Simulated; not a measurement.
AlN (wurtzite), prismatic {10-10} plane, cut in the gap of 0.90 Å between AlN and AlN layers, slip along <0001>. One fault in a tilted cell, atoms relaxed along the normal alone, height held. The relaxation kept the symmetry of its start, so a lower minimum of less symmetry isn't excluded. Γ-centred 8×5×2 mesh, Fermi-Dirac smearing of 0.05 eV. On the geometry relaxed with PBE (plane waves, PAW), PBE's highest fault energy of the shifts 1/6, 1/3, 1/2 and 2/3 is 10.42 J/m². No spin-orbit coupling.

What does r2SCAN give on the same geometry, and which way does PBE differ? What does the single point cost against one with a GGA (PBEsol)?

11.27 J/m²: PBE lies below it by 7 %. The others differ from it by -8 % (LDA), -8 % (PBEsol). A single point costs under twice PBEsol's. r2SCAN is a yardstick, not the exact value, and runs at PBE's lattice, where the bulk stands at -8.1 GPa in LDA, -3.4 GPa in PBEsol, -4.6 GPa in r2SCAN.
